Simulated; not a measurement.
The parent structure is Rh in the fcc (Cu type) structure (space group Fm-3m, No. 225; relaxed with 0.1 eV smearing).

```yaml
crystal:
  lattice:
    - [0.00000, 1.91600, 1.91600]
    - [1.91600, 0.00000, 1.91600]
    - [1.91600, 1.91600, 0.00000]
  atoms:
    - { symbol: Rh, position: [0.00000, 0.00000, 0.00000] }
```

Cartesian axes are those of the cell as printed.

All numbers come from Kohn–Sham DFT with the PBE functional, run with PAW and 420 eV plane waves, no SOC.

Perturbation: tensor shear ε_xy = +0.57 % (engineering shear γ = 0.0114); the atoms relax in the strained cell.

**Question.** Predict the new energy relative to the base.

**Answer.** The energy increases by 1.0 meV/atom.

**Question.** How does this affect the stress?

**Answer.** The stress (xx, yy, zz, yz, xz, xy; compression positive) amounts to (0.1, 0.1, 0.0, 0.0, 0.0, -2.1) GPa.

Stability against distortions was not tested. All final runs are without spin polarisation.
